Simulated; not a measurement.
Start of a relaxation of PtSe2 on PtSe2 (PtSe2 octahedral (1T); facing atoms over hollows or bridges):

```
CELL_PARAMETERS angstrom
      3.70673     0.00000     0.00000
     -1.85337     3.21013     0.00000
      0.00000     0.00000    26.34000
ATOMIC_POSITIONS crystal
  Se 0.66667 0.33333 0.34169
  Pt 0.00000 0.00000 0.39142
  Se 0.33333 0.66667 0.44115
  Se 0.66667 0.33333 0.55885
  Pt 0.33333 0.66667 0.60858
  Se 0.00000 0.00000 0.65831
```

Computed with PBE+D3(BJ) (plane waves to 420 eV, PAW). No spin–orbit coupling. Its k-point mesh 9×9×1, Fermi–Dirac width 0.01 eV. A dipole correction is on.

Held fixed: the whole cell; free forces relaxed under 0.012 eV/Å.

Task: What does it relax into, and how much energy is released?

Result: The energy falls by 0.044 eV, and the end has space group P3m1, which the start had and the run cannot lower; the largest move of an atom within the cell is 0.212 Å (Se4).

```
CELL_PARAMETERS angstrom
      3.70673     0.00000     0.00000
     -1.85337     3.21013     0.00000
      0.00000     0.00000    26.34000
ATOMIC_POSITIONS crystal
  Se 0.66667 0.33333 0.34871
  Pt 0.00000 0.00000 0.39918
  Se 0.33333 0.66667 0.44902
  Se 0.66667 0.33333 0.55080
  Pt 0.33333 0.66667 0.60093
  Se 0.00000 0.00000 0.65134
```
